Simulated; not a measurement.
Starting geometry of a relaxation of a model of amorphous Cu$_{22}$Sn$_{3}$I$_{28}$, as a machine-learned potential (CHGNet) left it. It is a model cell: composition and starting density were chosen by hand, and all elements were melted together.

```
CELL_PARAMETERS angstrom
     11.84601     0.00000     0.00000
      0.00000    11.84601     0.00000
      0.00000     0.00000    11.84601
ATOMIC_POSITIONS crystal
  Cu 0.26915 0.30553 0.05510
  Cu 0.80715 0.10604 0.15615
  Cu 0.28453 0.83402 0.22039
  Cu 0.67347 0.34349 0.40667
  Cu 0.18488 0.25720 0.25844
  Cu 0.49250 0.86183 0.93925
  Cu 0.32185 0.98233 0.02197
  Cu 0.03108 0.53136 0.56351
  Cu 0.98185 0.46066 0.77242
  Cu 0.98032 0.97383 0.43448
  Cu 0.68966 0.33222 0.62321
  Cu 0.30217 0.88035 0.83814
  Cu 0.29691 0.43430 0.35111
  Cu 0.83240 0.45428 0.27752
  Cu 0.70739 0.80730 0.91119
  Cu 0.86382 0.25039 0.31682
  Cu 0.25920 0.15690 0.90397
  Cu 0.79439 0.60833 0.82654
  Cu 0.56758 0.70257 0.79150
  Cu 0.43992 0.05274 0.84753
  Cu 0.29296 0.89565 0.61182
  Cu 0.75413 0.76576 0.69253
  Sn 0.60649 0.93081 0.75670
  Sn 0.86808 0.39752 0.49587
  Sn 0.49127 0.46240 0.45677
  I  0.62931 0.47445 0.78596
  I  0.49321 0.92484 0.52861
  I  0.96470 0.60478 0.36685
  I  0.04258 0.19229 0.42473
  I  0.35319 0.70545 0.71364
  I  0.88068 0.27372 0.72415
  I  0.98298 0.67561 0.72475
  I  0.16515 0.37241 0.86263
  I  0.36939 0.65516 0.33827
  I  0.89220 0.92436 0.24384
  I  0.48140 0.91773 0.15892
  I  0.87129 0.31596 0.10002
  I  0.18326 0.89327 0.41367
  I  0.22680 0.43933 0.56175
  I  0.46631 0.21677 0.00054
  I  0.47387 0.64652 0.98916
  I  0.83449 0.95178 0.60299
  I  0.17441 0.46300 0.16985
  I  0.37551 0.22085 0.35878
  I  0.14567 0.11066 0.09585
  I  0.82571 0.67185 0.03227
  I  0.67696 0.13413 0.33840
  I  0.61552 0.46200 0.22683
  I  0.77054 0.01672 0.95114
  I  0.17594 0.03563 0.73876
  I  0.67556 0.65492 0.51729
  I  0.52618 0.18723 0.68425
  I  0.18542 0.80072 0.02210
```

All values below come from PBE-D3(BJ), scalar-relativistic without spin-orbit coupling (plane waves to 420 eV, PAW). Sampling: one k-point at (1/4, 1/4, 1/4); Fermi-Dirac width 0.05 eV; no spin polarisation. One k-point is coarse where levels lie close to the Fermi energy, as here: forces can move by some tenths of an eV/Å on a denser mesh. The cell may change its volume and shape.

Bonds are counted up to Cu-Cu 3.20 Å, Cu-Sn 3.25 Å, Cu-I 3.14 Å, Sn-Sn 3.34 Å, Sn-I 3.34 Å, I-I 3.34 Å.

Problem. What does the relaxation do?

Solution. The energy falls by 66 meV/atom in 29 steps, and the largest force component goes from 0.60 to 0.015 eV/Å. The run converged. The volume changes by -7.1 %, to 1543.5 Å³ (the energy change holds a step of up to some meV/atom where a fresh plane-wave basis is taken at the new cell). Stress components of up to 0.0 GPa stay. Mean coordination at one set of cut-offs (metal atoms count anions alone where O, N, F or Cl are present): Cu 6.27 to 6.23, Sn 7.33 to 6.67, I 2.86 to 2.89.

Problem. Which 6 atoms move most, and how (Å, apart from the cell's own change and a common shift)?

Solution. 
```
atom     dx     dy     dz
----  -----  -----  -----
Cu9    0.38  -0.94  -1.21
Sn23  -1.21  -0.44   0.40
Cu22  -1.04   0.69  -0.38
Cu7    0.44   1.06   0.57
Cu6    0.05   0.51   1.03
Cu12   0.14   0.65   0.90
```
